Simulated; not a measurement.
**A cell of 33 Å² of the (000-1) surface of 4H silicon carbide (H on every top atom; a constructed slab, bottom: one H on every bottom atom), relaxed from a rattled start**

Host crystal: 4H silicon carbide, with a band gap (PBE, scalar-relativistic without spin-orbit coupling).

Level of theory: PBE (plane waves to 420 eV, PAW).

Model: 40-atom slab, 10.8 Å thick at the start with caps and adatoms (thin: gaps and levels are the slab's own), 4x4x1 mesh, Fermi-Dirac 0.01 eV, dipole correction, 20 atoms held, the rest relaxed; no spin, no spin-orbit, no U.

The energy gained against the same H-covered slab in its symmetric structure is 0.000 eV, so the rattled start found no lower structure, and the cost is very roughly 6 core-minutes.
